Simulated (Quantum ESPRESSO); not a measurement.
# Quantum ESPRESSO run on TaC (Fm-3m, 2 atoms in the cell): self-consistent single point

Method of the run: PBEsol, PseudoDojo standard norm-conserving (PBESOL) pseudopotentials (plane waves; Quantum ESPRESSO).

Input:

```fortran
&control
 calculation = 'scf',
 prefix = 'run',
 outdir = './out',
 pseudo_dir = './',
 tprnfor = .true.,
 tstress = .true.,
/
&system
 ibrav = 2,
 A = 4.49148000,
 nat = 2,
 ntyp = 2,
 ecutwfc = 85,
 occupations = 'smearing',
 smearing = 'cold',
 degauss = 0.0099958,
/
&electrons
 conv_thr = 1.0e-11,
/
ATOMIC_SPECIES
Ta   180.9479  Ta.upf
C     12.0110  C.upf
ATOMIC_POSITIONS angstrom
Ta    0.00000000    0.00000000    0.00000000
C    -2.24574000    2.24574000    2.24574000
K_POINTS automatic
9 9 9  0 0 0
```

Log, with long lists cut:

```
     G-vector sticks info
     --------------------
     sticks:   dense  smooth     PW     G-vecs:    dense   smooth      PW
     Sum         847     847    253                16361    16361    2733

     bravais-lattice index     =            2
     lattice parameter (alat)  =       8.4877  a.u.
     unit-cell volume          =     152.8639 (a.u.)^3
     number of atoms/cell      =            2
     number of atomic types    =            2
     number of electrons       =        17.00
     number of Kohn-Sham states=           13
     kinetic-energy cutoff     =      85.0000  Ry
     charge density cutoff     =     340.0000  Ry
     scf convergence threshold =      1.0E-11
     mixing beta               =       0.7000
     number of iterations used =            8  plain     mixing
     Exchange-correlation= PBESOL
                           (   1   4  10   8   0   0   0)

     crystal axes: (cart. coord. in units of alat)
               a(1) = (  -0.500000   0.000000   0.500000 )
               a(2) = (   0.000000   0.500000   0.500000 )
               a(3) = (  -0.500000   0.500000   0.000000 )

     reciprocal axes: (cart. coord. in units 2 pi/alat)
               b(1) = ( -1.000000 -1.000000  1.000000 )
               b(2) = (  1.000000  1.000000  1.000000 )
               b(3) = ( -1.000000  1.000000 -1.000000 )

     ./Ta.upf
     Pseudo is Norm-conserving + core correction, Zval = 13.0
     Using radial grid of 1432 points,  8 beta functions with:

     ./C.upf
     Pseudo is Norm-conserving + core correction, Zval =  4.0
     Using radial grid of 1248 points,  4 beta functions with:

     atomic species   valence    mass     pseudopotential
     Ta               13.00   180.94790     Ta( 1.00)
     C                 4.00    12.01100     C ( 1.00)

     48 Sym. Ops., with inversion, found

   Cartesian axes

     site n.     atom                  positions (alat units)
         1        Ta     tau(   1) = (   0.0000000   0.0000000   0.0000000  )
         2        C      tau(   2) = (  -0.5000000   0.5000000   0.5000000  )

     number of k points=    35  Marzari-Vanderbilt smearing, width (Ry)=  0.0100
                       cart. coord. in units 2pi/alat
        k(    1) = (   0.0000000   0.0000000   0.0000000), wk =   0.0027435
        k(    2) = (  -0.1111111   0.1111111  -0.1111111), wk =   0.0219479
        k(    3) = (  -0.2222222   0.2222222  -0.2222222), wk =   0.0219479
   [... 32 lines left out ...]

     Dense  grid:    16361 G-vectors     FFT dimensions: (  36,  36,  36)

     Initial potential from superposition of free atoms

     starting charge      16.9991, renormalised to      17.0000

     Self-consistent Calculation

     iteration #  1     ecut=    85.00 Ry     beta= 0.70
     Davidson diagonalization with overlap
     ethr =  1.00E-02,  avg # of iterations =  2.5

     total energy              =    -142.00023518 Ry
     estimated scf accuracy    <       0.53656815 Ry

     iteration #  2     ecut=    85.00 Ry     beta= 0.70
     Davidson diagonalization with overlap
     ethr =  3.16E-03,  avg # of iterations =  2.3
     Minimization algorithm failed to find Fermi energy: reverting to bisection
     Possible cause: smearing is larger than the electronic band-gap.

     total energy              =    -142.11553036 Ry
     estimated scf accuracy    <       0.87140494 Ry

     iteration #  3     ecut=    85.00 Ry     beta= 0.70
     Davidson diagonalization with overlap
     ethr =  3.16E-03,  avg # of iterations =  2.1

     total energy              =    -142.27003828 Ry
     estimated scf accuracy    <       0.00330539 Ry

   [... 8 blocks of this kind left out ...]

     iteration # 12     ecut=    85.00 Ry     beta= 0.70
     Davidson diagonalization with overlap
     ethr =  1.72E-12,  avg # of iterations =  2.2

     total energy              =    -142.27133292 Ry
     estimated scf accuracy    <          7.7E-11 Ry

     iteration # 13     ecut=    85.00 Ry     beta= 0.70
     Davidson diagonalization with overlap
     ethr =  4.51E-13,  avg # of iterations =  1.5

     End of self-consistent calculation

          k = 0.0000 0.0000 0.0000 (  2085 PWs)   bands (ev):

   -49.6224 -15.8650 -15.8650 -15.8650   4.6148  17.9004  17.9004  17.9004
    18.7739  18.7739  18.7739  19.8264  19.8264

          k =-0.1111 0.1111-0.1111 (  2028 PWs)   bands (ev):

   -49.6176 -15.9458 -15.8733 -15.8733   4.9479  16.5481  17.0174  17.0174
    18.4803  18.4803  19.4294  21.6695  21.6695

   [... 33 blocks of this kind left out ...]

     the Fermi energy is    19.1742 ev

!    total energy              =    -142.27133292 Ry
     estimated scf accuracy    <          5.6E-12 Ry
     smearing contrib. (-TS)   =      -0.00031436 Ry
     internal energy E=F+TS    =    -142.27101856 Ry

     The total energy is F=E-TS. E is the sum of the following terms:
     one-electron contribution =     -10.01805323 Ry
     hartree contribution      =      14.71136511 Ry
     xc contribution           =     -33.67858384 Ry
     ewald contribution        =    -113.28574661 Ry

     convergence has been achieved in  13 iterations

     Forces acting on atoms (cartesian axes, Ry/au):

     atom    1 type  1   force =    -0.00000000    0.00000000    0.00000000
     atom    2 type  2   force =    -0.00000000   -0.00000000    0.00000000

     Total force =     0.000000     Total SCF correction =     0.000000

          total   stress  (Ry/bohr**3)                   (kbar)     P=     -109.65
  -0.00074540  -0.00000000   0.00000000         -109.65       -0.00        0.00
  -0.00000000  -0.00074540   0.00000000           -0.00     -109.65        0.00
   0.00000000  -0.00000000  -0.00074540            0.00       -0.00     -109.65

   JOB DONE.
```

The run converged in 13 iterations.

The starting cell comes from a database of computed structures (which also holds hypothetical and non-ambient phases and stackings), without a prior relaxation at this level. Its lattice was rescaled by a random factor within 2.5 % of one. Spin polarisation is off. With a pressure of about -11 GPa the cell is away from its equilibrium volume at this level.
